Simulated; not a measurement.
**SiH3 on the 1x1 (10-10) surface of wurtzite AlN (cut with top plane Al + N), one in a 2x1 cell, started at the site 'hollow Al-Al-N-N'**

Computed with r2SCAN, at the PBE geometry (plane waves to 500 eV, PAW).

Set-up: 36 atoms, 8.9 Å thick at the start under the adsorbate (thin: gaps and levels are the slab's own); mesh 3x4x1; 0.01 eV smearing; dipole correction on; single point; no symmetry held, on the structure that PBE left; spin-polarised, ending with about 1.0 μB a cell; orders that need a larger cell were not tried, no spin-orbit, no U, no dispersion correction. The program's check for a lower electronic state was not made. At the end its Si is bonded to one N; the nearest Al is well beyond a usual Si–Al bond length. In PBE it is, or lies within 0.03 eV of, the lowest of the starts that converged; the order may differ at this level.

```json
{
 "adsorption energy against SiH4(g) − ½ H2(g) at the same level": "-7.9 kcal/mol",
 "change_of_the_step_from_the_bottom_to_the_top_vacuum_level_against_the_clean_slab": "0.59 eV",
 "height of the binding atom over the mean of the host atoms within 0.3 Å of the top one": "1.843 Å",
 "magnetic_moment_of_the_cell": "1.00 μB",
 "nearest_host_atoms_of_the_binding_atom": "N at 1.79 Å, Al at 2.89 Å, Al at 3.01 Å",
 "note": "the adsorbate left its starting site by 1.7 Å",
 "cost": "roughly 10 core-minutes"
}
```

A negative adsorption energy means that the adsorbate is more stable on the surface than in its reference.
